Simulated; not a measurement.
Surface: monolayer WS2, 4x4 cell, one far atom fixed; cell 12.7 x 12.7 Å at 60°; in-plane lattice constant set by hand. These are PBE-D3(BJ) (plane waves to 420 eV, PAW) values and carry that method's errors. Sampling: 1x1x1 k points. The slab states were run without spin polarisation. No spin-orbit coupling. No Hubbard U. Results hold for this cell, coverage and mesh. All energies are electronic energies at 0 K, without vibrations. Each state was relaxed from one prepared geometry.

One TMG a cell is brought to monolayer WS2. Relaxed result near the molecule:

| atom | x (Å) | y (Å) | z (Å) |
|---|---|---|---|
| S(6) | 4.750 | 6.394 | 4.146 |
| S(9) | 6.332 | 9.141 | 4.140 |
| S(15) | 6.337 | 3.637 | 4.141 |
| S(18) | 7.924 | 6.391 | 4.150 |
| S(21) | 9.513 | 9.138 | 4.145 |
| S(27) | 9.508 | 3.641 | 4.147 |
| S(30) | 11.102 | 6.394 | 4.140 |
| Ga(a0) | 7.929 | 6.407 | 7.179 |
| C(a1) | 7.429 | 8.316 | 7.346 |
| H(a2) | 6.377 | 8.505 | 7.103 |
| H(a3) | 7.592 | 8.610 | 8.395 |
| H(a4) | 8.060 | 8.967 | 6.728 |
| C(a5) | 9.833 | 5.887 | 7.348 |
| H(a6) | 10.521 | 6.702 | 7.096 |
| H(a7) | 10.007 | 5.610 | 8.400 |
| H(a8) | 10.081 | 5.010 | 6.737 |
| C(a9) | 6.526 | 5.019 | 7.348 |
| H(a10) | 6.192 | 5.012 | 8.398 |
| H(a11) | 5.646 | 5.240 | 6.732 |
| H(a12) | 6.889 | 4.014 | 7.103 |

Q: What is the adsorption energy against the free TMG and the slab before, and how much of it is dispersion?

A: -0.62 eV (negative: bound); the D3 term gives -0.68 eV of it. Its closest contacts to the rest of the cell: H(a4)...S(21) 2.97 Å, H(a11)...S(6) 2.97 Å, H(a8)...S(27) 2.99 Å.

Here TMG is trimethylgallium.
